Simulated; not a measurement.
B on the C site in 4H silicon carbide: one set of geometries, relaxed with PBE, evaluated (PAW, plane waves to 420 eV, 500 eV under r2SCAN) with PBE, r2SCAN.

Details: 96-site cell; 2×2×2 shifted k-points; start: the C(k) site; charged states image-corrected; finite-size errors of tenths of an eV; flagged in the runs: a host whose relaxation on this sampling wasn't shown to rest.

```
quantity                                                      PBE  r2SCAN
-----------------------------------------------------------  ----  ------
host gap (eV)                                                2.23    2.59
ε(0/−1) above the VBM (eV)                                   0.28    0.32
neutral formation energy against alpha boron, graphite (eV)  2.27    2.52
largest moment on one atom at charge 0 (μB)                  0.10    0.12
```

PBE gives a narrower gap than r2SCAN (2.23 against 2.59 eV) and puts the (0/−1) level slightly closer to the valence-band maximum (0.28 against 0.32 eV).

The program is an electronic-structure code.
